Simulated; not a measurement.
# ZnTe: isotropic strain +0.78 %

The parent structure is ZnTe in the zinc blende structure (space group F-43m, No. 216; a = 6.0658 Å).

It is then changed as follows: the cell is scaled by 1.0078 in all directions, atoms relaxed at fixed cell.

Computed with an electronic-structure code, PBEsol, PAW, cutoff 420 eV, spin-orbit coupling left out, earlier PAW set. Γ-centred 9×9×9 mesh, Fermi–Dirac width 0.05 eV.

```json
[
 {"quantity": "space group", "base": "F-43m (No. 216)", "changed": "F-43m (No. 216)", "shift": "–"},
 {"quantity": "shortest interatomic distance", "base": "2.627 Å", "changed": "2.647 Å", "shift": "+0.020 Å"},
 {"quantity": "energy relative to the base (free energy F)", "base": "0 meV/atom", "changed": "+2.3 meV/atom", "shift": "+2.3 meV/atom"},
 {"quantity": "pressure", "base": "0.0 kbar", "changed": "-11.1 kbar", "shift": "-11.1 kbar"},
 {"quantity": "band gap", "base": "1.23 eV", "changed": "1.12 eV", "shift": "-0.11 eV"},
 {"quantity": "gap character", "base": "direct at Γ", "changed": "direct at Γ", "shift": "–"},
 {"quantity": "mean gap deformation potential ΔEg/Δln V", "base": "–", "changed": "-4.7 eV", "shift": "–"},
 {"quantity": "width of the top valence band", "base": "2.71 eV", "changed": "2.60 eV", "shift": "-0.11 eV"},
 {"quantity": "electron mass (principal values)", "base": "0.083 mₑ (at Γ)", "changed": "0.078 mₑ (at Γ)", "shift": "–"},
 {"quantity": "valley order (the lowest conduction-band minima on the path, energy above the VBM, named in the base's zone)", "base": "Γ 1.23 eV; L along ⟨111⟩ 1.73 eV; a point along ⟨100⟩, about 0.9 Å⁻¹ from Γ 2.12 eV", "changed": "Γ 1.12 eV; L along ⟨111⟩ 1.70 eV; a point along ⟨100⟩, about 0.9 Å⁻¹ from Γ 2.16 eV", "shift": "–"}
]
```

Cost of the whole job for the changed cell (relaxation, final SCF and bands): around 16 core-seconds (rough).

With Te present, leaving out spin-orbit coupling can change the band edges. Masses are band curvatures over ±0.01 Å⁻¹ around the edge. No phonon test of stability was made.
